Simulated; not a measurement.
A self-consistent single point of SrMn₂Ge₂ (I4mm, 5 atoms in the cell) with the unnamed code.

Method of the run: PBEsol, default PAW files made with PBE (plane waves; the unnamed code).

The change in words: lattice scaled by 0.98; kpoints.mp_grid.grid: 5 5 5 → 9 9 9; scf.occupations.width: 0.0073 Ry → 0.0037 Ry. Reference geometry:
```yaml
crystal:
  lattice:
    - [-2.03069, 2.03069, 5.73569]
    - [2.03069, -2.03069, 5.73569]
    - [2.03069, 2.03069, -5.73569]
  atoms:
    - { symbol: Sr, position: [0.00436, 0.00436, 0.00000] }
    - { symbol: Mn, position: [0.75000, 0.25000, 0.50000], spin: 4.0 }
    - { symbol: Mn, position: [0.25000, 0.75000, 0.50000], spin: 4.0 }
    - { symbol: Ge, position: [0.63376, 0.63376, 0.00000] }
    - { symbol: Ge, position: [0.36624, 0.36624, 0.00000] }
```
(The spins are starting values, not results.)

Reference input (self-consistent single point, DFT, PBEsol, plane waves, default PAW files made with PBE): basis.ecutwfc = 30.9 Ry; kpoints.mp_grid.grid = 5 5 5; hamiltonian.xc = pbesol; hamiltonian.pseudopotentials = {kind: paw} (the program's default PAW files); magnetization.spin_polarized = true; scf.occupations.method = fermi_dirac; scf.occupations.width = 0.0073 Ry. This run's input differs from it in these lines:

Unnamed-code input:
```diff
@@ -3,5 +3,5 @@
   lattice:
-    - [-2.030686, 2.030686, 5.735692]
-    - [2.030686, -2.030686, 5.735692]
-    - [2.030686, 2.030686, -5.735692]
+    - [-1.990072, 1.990072, 5.620978]
+    - [1.990072, -1.990072, 5.620978]
+    - [1.990072, 1.990072, -5.620978]
   atoms:
@@ -16,3 +16,3 @@
   mp_grid:
-    grid: [5, 5, 5]
+    grid: [9, 9, 9]
 hamiltonian:
@@ -26,3 +26,3 @@
     method: fermi_dirac
-    width: 0.0073 Ry
+    width: 0.0037 Ry
 output:
```

The program printed (abridged):

```
SCF iter   1: F=—  HF=-19738.509516 eV  |F-HF|=—  |Δ(HF+E_count)|=         —  Δρ=9.44e-2 (↑9.44e-2 ↓6.84e-2)  dr2=2.39e0  dr2_m=5.03e0  M=4.433 μB ∫|m|=5.097 μB  β_m=0.30  ethr=3.10e-3  ⟨swp⟩=7.4  Hψ=29770  notcnv=0  defer=16
Mixer restart at iter 1: flushing history
all-band conjugate gradients solve this SCF's bands
preconditioner: auto → Kerker (q_TF=auto, 2.608 Å⁻¹)
   [... lines left out ...]
SCF iter  13: F=—  HF=-19738.210768 eV  |F-HF|=—  |Δ(HF+E_count)|=   6.43e-8  Δρ=2.01e-6 (↑2.01e-6 ↓1.84e-6)  dr2=1.70e-8  dr2_m=2.81e-10  M=4.062 μB ∫|m|=4.842 μB  β_m=0.93  ethr=1.24e-9  ⟨swp⟩=3.0  Hψ=11916  notcnv=0  defer=534
SCF iter  14: F=-19738.210768 eV  HF=-19738.210768 eV  |F-HF|=1.06e-8  |Δ(HF+E_count)|=   1.00e-9  Δρ=1.81e-6 (↑1.31e-6 ↓1.81e-6)  dr2=1.25e-8  dr2_m=9.24e-11  M=4.062 μB ∫|m|=4.842 μB  ethr=2.51e-11  ⟨swp⟩=8.8  Hψ=28061  notcnv=0
SCF 1 converged in 14 iterations: F = -19738.210768 eV  dr2 = 1.25e-8
Magnetization: 4.0624 μB (36.0312 up, 31.9688 down)
Absolute magnetization: 4.8459 μB (∫|ρ↑−ρ↓|, with the PAW one-centre terms)
Spin contamination: 0.2026 ħ² per cell (⟨S²⟩ above its minimum at these occupations)
Per-site moments (μB) at R_I (Å): [(-0.03548243091902085, 1.3068495057217235), (2.0648319118270932, 0.9820637653091993), (2.0648319118270946, 0.9820637653091993), (-0.07581996441352477, 0.9820637653091995), (-0.07674446684690334, 0.9820637653091993)]
Free energy (F): -19738.210768 eV
Internal energy: -19738.186917 eV  (E = F + TS)
E sigma→0 (E₀):  -19738.198843 eV
Entropy (-TS):   -0.023851 eV (-4.770 meV/atom)
Fermi energy:    12.520470 eV
--- Forces (eV/Å), atoms counted from 1 ---
  atom   1  Sr    -0.00000000    -0.00000000    -0.25717700
   [... lines left out ...]
  atom   5  Ge    -0.00000000    -0.00000000     0.30706883
--- Stress (GPa, compression-positive) ---
        2.306226       0.000000       0.000000
        0.000000       2.306226       0.000000
        0.000000      -0.000000       1.383691
  P = ⅓ Tr σ = 1.9987 GPa (19.987 kbar)
  The stress holds the Pulay correction. Without it, at fixed plane waves, as pw.x and ABINIT print it: P = 1.9723 GPa
```

The run converged in 14 iterations. Against the reference run the free energy rises by 1.8 meV/atom, the pressure goes from -3.29 to 2.00 GPa, the largest force goes from 0.213 to 0.307 eV/Å and the size of the net moment goes from 0.87 to 0.81 μB/atom. The rise in free energy is not the cost of compression alone: the narrower smearing shrinks the entropy term (-TS) from -0.095 to -0.024 eV per cell, and the energy extrapolated to zero smearing falls, from -19738.172 to -19738.199 eV. The denser k-mesh adds its own share to the differences.

The starting cell comes from a database of computed structures (which also holds hypothetical and non-ambient phases and stackings), without a prior relaxation at this level. Its lattice was rescaled by up to half a per cent. One atom was moved a little off its site on purpose. For this run, on top of that: lattice scaled by 0.98. The magnetic order is ferromagnetic (parallel Mn moments), as reached from the typed start; others were not searched systematically, and an antiferromagnetic one may lie lower. The unnamed code's pressure includes its estimate of the finite-basis (Pulay) stress.

Cost on one core of a shared machine: roughly 2 min.
